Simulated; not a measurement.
The parent structure is a 12-atom supercell of As in the A7 type structure (space group R-3m, No. 166; a = 3.7840 Å, c = 10.1065 Å (hexagonal axes); layered) at its relaxed geometry.

Computed with PBE-D3(BJ) (PAW, no spin-orbit coupling), earlier PAW set.

For the base:

```
Item        Value
--------  -------
Pressure  0.0 GPa
```

The change: a neutral Pd on a As site, atoms relaxed at fixed cell, starting from a slightly rattled geometry.

Tabulated Pauling electronegativity and covalent radius: As 2.18, 1.19 Å; Pd 2.20, 1.39 Å.

Question: Predict the new pressure.

Answer: The pressure goes from zero to -3.3 GPa.

Question: Estimate the effect on the largest displacement of a host atom from its site in the perfect cell.

Answer: The largest displacement of a host atom from its site in the perfect cell is 0.17 Å.

Question: How does this affect the shift of the substituted atom off its lattice site?

Answer: The shift of the substituted atom off its lattice site is 0.20 Å.

The cell is small, so the values are those of an ordered compound at a high defect concentration; dilute-limit values will differ. The mesh was chosen for an insulator and is coarse for the gapless case. The final runs are not spin-polarised. The defect cell is not spin-polarised.
